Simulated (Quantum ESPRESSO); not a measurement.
Worked example: self-consistent single point of MgBi4O8 (Cm, 13 atoms in the cell) in Quantum ESPRESSO

Method: PBEsol, PseudoDojo standard norm-conserving (PBESOL) pseudopotentials (plane waves; Quantum ESPRESSO).

This input was run:

```fortran
&CONTROL
  calculation = 'scf'
  prefix = 'run'
  outdir = './out'
  pseudo_dir = './'
  tprnfor = .true.
  tstress = .true.
/
&SYSTEM
  ibrav = 0
  nat = 13
  ntyp = 3
  ecutwfc = 85
  occupations = 'smearing'
  smearing = 'fd'
  degauss = 0.000734986
/
&ELECTRONS
  conv_thr = 1.0d-10
/
ATOMIC_SPECIES
Mg    24.3050  Mg.upf
Bi   208.9804  Bi.upf
O     15.9990  O.upf
ATOMIC_POSITIONS {bohr}
Mg    1.394140270    0.000000000   12.325917317
Bi   16.214407994    0.000000000    6.937897707
Bi   -4.598017189    0.000000000   12.720538657
Bi   26.141108440    0.000000000    2.332763608
Bi    6.049055807    0.000000000    8.020841652
O    24.226788290    0.000000000    6.014995522
O    12.311396576    0.000000000    3.489450727
O     9.231699561    0.000000000   11.572433718
O    -1.560782991    0.000000000    9.805935046
O     2.566879536    0.000000000    5.665827948
O    16.457877521    0.000000000   14.365456449
O    19.210035683    0.000000000   10.126177495
O     7.420720373    0.000000000    1.374896987
K_POINTS {automatic}
6 6 2  1 1 1
CELL_PARAMETERS {angstrom}
   8.581180000    -1.697110000     0.000000000
   8.581180000     1.697110000     0.000000000
  -5.715999000     0.000000000     8.410174000
```

Output, abridged:

```
     Message from routine setup:
     using ibrav=0 with symmetry is DISCOURAGED, use correct ibrav instead
     G-vector sticks info
     --------------------
     sticks:   dense  smooth     PW     G-vecs:    dense   smooth      PW
     Sum        2813    2813    841               175007   175007   28307

     bravais-lattice index     =            0
     lattice parameter (alat)  =      16.5302  a.u.
     unit-cell volume          =    1653.0599 (a.u.)^3
     number of atoms/cell      =           13
     number of atomic types    =            3
     number of electrons       =       118.00
     number of Kohn-Sham states=           71
     kinetic-energy cutoff     =      85.0000  Ry
     charge density cutoff     =     340.0000  Ry
     scf convergence threshold =      1.0E-10
     mixing beta               =       0.7000
     number of iterations used =            8  plain     mixing
     Exchange-correlation= PBESOL
                           (   1   4  10   8   0   0   0)

     crystal axes: (cart. coord. in units of alat)
               a(1) = (   0.980999  -0.194013   0.000000 )
               a(2) = (   0.980999   0.194013   0.000000 )
               a(3) = (  -0.653452   0.000000   0.961450 )

     reciprocal axes: (cart. coord. in units 2 pi/alat)
               b(1) = (  0.509685 -2.577143  0.346409 )
               b(2) = (  0.509685  2.577143  0.346409 )
               b(3) = ( -0.000000  0.000000  1.040096 )

     ./Mg.upf
     Pseudo is Norm-conserving, Zval = 10.0
     Using radial grid of 1510 points,  4 beta functions with:

     ./Bi.upf
     Pseudo is Norm-conserving + core correction, Zval = 15.0
     Using radial grid of 1474 points,  8 beta functions with:

     ./O.upf
     Pseudo is Norm-conserving + core correction, Zval =  6.0
     Using radial grid of  936 points,  5 beta functions with:

     atomic species   valence    mass     pseudopotential
     Mg               10.00    24.30500     Mg( 1.00)
     Bi               15.00   208.98040     Bi( 1.00)
     O                 6.00    15.99900     O ( 1.00)

      2 Sym. Ops. (no inversion) found

   Cartesian axes

     site n.     atom                  positions (alat units)
         1        Mg     tau(   1) = (   0.0843391   0.0000000   0.7456618  )
         2        Bi     tau(   2) = (   0.9808977   0.0000000   0.4197112  )
         3        Bi     tau(   3) = (  -0.2781591   0.0000000   0.7695346  )
         4        Bi     tau(   4) = (   1.5814179   0.0000000   0.1411216  )
         5        Bi     tau(   5) = (   0.3659403   0.0000000   0.4852243  )
         6        O      tau(   6) = (   1.4656102   0.0000000   0.3638798  )
         7        O      tau(   7) = (   0.7447834   0.0000000   0.2110959  )
         8        O      tau(   8) = (   0.5584757   0.0000000   0.7000795  )
         9        O      tau(   9) = (  -0.0944203   0.0000000   0.5932144  )
        10        O      tau(  10) = (   0.1552845   0.0000000   0.3427568  )
        11        O      tau(  11) = (   0.9956265   0.0000000   0.8690446  )
        12        O      tau(  12) = (   1.1621196   0.0000000   0.6125876  )
        13        O      tau(  13) = (   0.4489197   0.0000000   0.0831750  )

     number of k points=    21  Fermi-Dirac smearing, width (Ry)=  0.0007
                       cart. coord. in units 2pi/alat
        k(    1) = (   0.0849474   0.0000000   0.3177588), wk =   0.0555556
        k(    2) = (   0.0849474   0.0000000  -0.2022893), wk =   0.0555556
        k(    3) = (   0.1698949   0.4295238   0.3754936), wk =   0.1111111
   [... 18 lines left out ...]

     Dense  grid:   175007 G-vectors     FFT dimensions: ( 100, 100, 120)

     Initial potential from superposition of free atoms

     starting charge     117.9961, renormalised to     118.0000

     Self-consistent Calculation

     iteration #  1     ecut=    85.00 Ry     beta= 0.70
     Davidson diagonalization with overlap
     ethr =  1.00E-02,  avg # of iterations =  2.5

     total energy              =   -1033.56435433 Ry
     estimated scf accuracy    <       4.08194456 Ry

     iteration #  2     ecut=    85.00 Ry     beta= 0.70
     Davidson diagonalization with overlap
     ethr =  3.46E-03,  avg # of iterations =  3.0

     total energy              =   -1032.87133847 Ry
     estimated scf accuracy    <      13.42808255 Ry

     iteration #  3     ecut=    85.00 Ry     beta= 0.70
     Davidson diagonalization with overlap
     ethr =  3.46E-03,  avg # of iterations =  3.0

     total energy              =   -1034.92033414 Ry
     estimated scf accuracy    <       6.30216755 Ry

   [... 16 blocks of this kind left out ...]

     iteration # 20     ecut=    85.00 Ry     beta= 0.70
     Davidson diagonalization with overlap
     ethr =  1.97E-13,  avg # of iterations =  2.6

     total energy              =   -1035.68159410 Ry
     estimated scf accuracy    <          2.2E-10 Ry

     iteration # 21     ecut=    85.00 Ry     beta= 0.70
     Davidson diagonalization with overlap
     ethr =  1.85E-13,  avg # of iterations =  2.0

     End of self-consistent calculation

          k = 0.0849 0.0000 0.3178 ( 21918 PWs)   bands (ev):

   -67.4977 -34.5204 -34.4544 -34.3771 -16.6286 -16.4975 -16.3192 -16.2808
   -16.2738 -16.2633 -16.2442 -16.2323 -16.2101 -16.2030 -16.1273 -16.1158
   -16.0567 -16.0145 -16.0060 -15.9985 -15.8723 -15.8511 -15.8355 -15.8056
   -12.3571 -11.8989 -11.4688 -11.2381 -10.7923 -10.6726 -10.1992  -9.9852
    -4.1464  -3.7451  -2.6837  -1.8932   1.4206   1.7123   2.3342   2.3914
     2.6463   3.0018   3.0991   3.1177   3.3688   3.6116   3.6222   3.9550
     4.1688   4.2005   4.3355   4.3399   4.4880   4.5073   4.5575   4.8266
     5.0876   5.3476   5.7651   6.6825   8.7113   8.9072   9.3987   9.7884
    10.4907  10.8260  11.3231  11.6874  12.1611  12.8830  13.0311

          k = 0.0849 0.0000-0.2023 ( 21921 PWs)   bands (ev):

   -67.4977 -34.5204 -34.4544 -34.3771 -16.6283 -16.4981 -16.3187 -16.2811
   -16.2743 -16.2633 -16.2442 -16.2318 -16.2100 -16.2030 -16.1272 -16.1158
   -16.0567 -16.0145 -16.0060 -15.9985 -15.8723 -15.8511 -15.8355 -15.8056
   -12.3799 -11.8526 -11.4681 -11.2613 -10.7951 -10.6555 -10.2330  -9.9709
    -4.0030  -3.8457  -2.8154  -1.7933   1.4175   1.7130   2.3458   2.3953
     2.6441   2.9637   3.1097   3.1309   3.3478   3.5921   3.6318   3.9813
     4.1464   4.2151   4.3297   4.3459   4.4889   4.5057   4.5576   4.8485
     5.0922   5.3038   5.8226   6.6496   8.6774   9.0009   9.3618   9.7747
    10.3817  10.9512  11.2774  11.7274  12.1194  12.9253  13.0213

   [... 19 blocks of this kind left out ...]

     the Fermi energy is     6.3511 ev

!    total energy              =   -1035.68159410 Ry
     estimated scf accuracy    <          1.3E-11 Ry
     smearing contrib. (-TS)   =      -0.00000000 Ry
     internal energy E=F+TS    =   -1035.68159410 Ry

     The total energy is F=E-TS. E is the sum of the following terms:
     one-electron contribution =    -641.27198290 Ry
     hartree contribution      =     380.02110860 Ry
     xc contribution           =    -251.16071506 Ry
     ewald contribution        =    -523.27000474 Ry

     convergence has been achieved in  21 iterations

     Forces acting on atoms (cartesian axes, Ry/au):

     atom    1 type  1   force =    -0.00251964    0.00000000   -0.00172328
     atom    2 type  2   force =     0.00997286    0.00000000    0.00833883
     atom    3 type  2   force =    -0.00228875    0.00000000   -0.00919248
     atom    4 type  2   force =    -0.00103222    0.00000000   -0.00313771
     atom    5 type  2   force =    -0.00208592    0.00000000   -0.01068277
     atom    6 type  3   force =    -0.00433652    0.00000000   -0.00259044
     atom    7 type  3   force =    -0.01205755    0.00000000   -0.00515659
     atom    8 type  3   force =     0.01131356    0.00000000    0.00079496
     atom    9 type  3   force =    -0.00080568    0.00000000    0.00579488
     atom   10 type  3   force =    -0.00304045    0.00000000    0.01305958
     atom   11 type  3   force =    -0.00372690    0.00000000    0.01030019
     atom   12 type  3   force =    -0.00296116    0.00000000   -0.00653317
     atom   13 type  3   force =     0.01356837    0.00000000    0.00072799

     Total force =     0.035967     Total SCF correction =     0.000013

          total   stress  (Ry/bohr**3)                   (kbar)     P=      -39.79
  -0.00026340   0.00000000  -0.00000054          -38.75        0.00       -0.08
   0.00000000  -0.00030421   0.00000000            0.00      -44.75        0.00
  -0.00000054   0.00000000  -0.00024386           -0.08        0.00      -35.87

   JOB DONE.
```

The run converged in 21 iterations.

The starting cell comes from a database of computed structures (which also holds hypothetical and non-ambient phases and stackings), without a prior relaxation at this level. With a pressure of about -4 GPa the cell is away from its equilibrium volume at this level.

Cost on one core of a shared machine: roughly 60 min.
